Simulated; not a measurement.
The reference is Hf in the hcp (Mg type) structure (space group P6_3/mmc, No. 194; a = 3.1983 Å, c = 5.0488 Å; relaxed with 0.1 eV smearing). Axes: x lies along a and z along c of the hexagonal cell.

Method: r2SCAN (PAW, scalar-relativistic without spin-orbit coupling).

Strains are applied to the cell and any free atomic positions relax; under biaxial strain the out-of-plane vector relaxes too.

One change was made to it. Results:

```json
[
 {"quantity": "volume per atom", "base": "22.36 Å³", "after": "22.10 Å³"},
 {"quantity": "band gap", "base": "zero", "after": "zero"}
]
```

Name the change that was made.
(A) biaxial strain +0.51 %, plane normal [001], relaxed out of plane
(B) biaxial strain −0.85 %, plane normal [001], relaxed out of plane
(C) tensor shear ε_xz = −3.81 %
(D) uniaxial strain ε_zz = +0.72 %
(E) uniaxial strain ε_yy = −2.44 %

B, biaxial strain −0.85 %, plane normal [001], relaxed out of plane. For comparison, the volume per atom in the other runs: biaxial strain +0.51 %, plane normal [001], relaxed out of plane gives 22.52 Å³; uniaxial strain ε_zz = +0.72 % gives 22.52 Å³; uniaxial strain ε_yy = −2.44 % gives 21.82 Å³; tensor shear ε_xz = −3.81 % gives 22.33 Å³.

No phonon test of stability was made. All final runs are without spin polarisation.
